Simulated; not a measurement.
**CaS: response to strain**

Take CaS in the rock salt structure (space group Fm-3m, No. 225; a = 5.633 Å) as the base.

Strains are applied to the cell and any free atomic positions relax.

All numbers come from plane-wave PAW DFT at the PBEsol level (unnamed code 420 eV), no SOC.

```csv
isotropic strain (%),pressure (GPa)
-3,6.8
-2.5,5.5
-2,4.2
-0.5,1.0
0,0.0
1,-1.7
1.5,-2.5
2,?
3,-4.5
```

Problem. Fit P = P₀ − Bδ + Cδ² with δ = (1 + ε)³ − 1 to the rows shown and predict the withheld row.

Solution. Least squares on the printed values gives P₀ = 0.0 GPa, B = 63.2 GPa, C = 159 GPa (largest residual 0.1 GPa); this predicts -3.2 GPa, and the run gives -3.2 GPa, in agreement.

Whether these cells are dynamically stable was not tested.
